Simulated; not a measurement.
```
GaSb
1.0
    0.06482     3.05554     3.05554
    3.05554     0.06482     3.05554
    3.05554     3.05554     0.06482
Ga Sb
1 1
Cartesian
  0.00993   0.00993   0.00993
  1.53404   1.53404   1.53404
```

Level of theory: r2SCAN with spin-orbit coupling, rigid bands (plane waves, PAW). Condition of this run: biaxial stress in (111) of 2.7 GPa (compression positive) (the target of the relaxation). Cell: cell and atoms relaxed with PBEsol, then loaded as said.

**Question.** What conductivity effective mass (n e² τ/σ_xx) do dilute electrons have along the cubic axis x at 300 K?

**Answer.** 0.144 mₑ, and the same along y and z. The stress makes the mass anisotropic: it is lighter along [111] than across it.

**Question.** Predict the hole conductivity mass (n e² τ/σ_xx) along the same axis at 300 K.

**Answer.** 0.143 mₑ, and the same along y and z. Holes are much heavier along [111] than across it.

**Question.** And the band gap?

**Answer.** 0.34 eV at this level; semilocal functionals usually fall short of the measured gap.

Rigid bands, one relaxation time for all states, no polarons. Geometry: cell and atoms relaxed with PBEsol.
